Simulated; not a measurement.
Input:

```yaml
crystal:
  lattice:
    - [0.00000, 3.09174, 3.09174]
    - [3.05464, 0.00000, 3.09174]
    - [3.05464, 3.09174, 0.00000]
  atoms:
    - { symbol: Se, position: [0.25000, 0.25000, 0.25000] }
    - { symbol: Hg, position: [0.00000, 0.00000, 0.00000] }
```

No spin polarisation.

Level of theory: plane-wave PAW DFT at the r2SCAN level (unnamed code 500 eV), no spin-orbit coupling. k-mesh 9×9×9 (Γ-centred); smearing 0.05 eV (Fermi–Dirac).

### Question
Predict the space group, band gap and pressure.

### Answer
Space group: I-4m2 (No. 119)
Band gap: zero
Pressure (mean of the normal stresses, compression positive): 0.6 GPa

With Hg present, leaving out spin-orbit coupling can change the band edges. The cells carry an imposed strain or load. Whether these cells are dynamically stable was not tested. The final runs are not spin-polarised. The cell was made from HgSe in the zinc blende structure (space group F-43m, No. 216) by this change: uniaxial strain ε_xx = −1.20 %. Gaps under 0.05 eV, about the width of the smearing, are given as zero. The zero or small gap of HgSe can change with the level of theory.
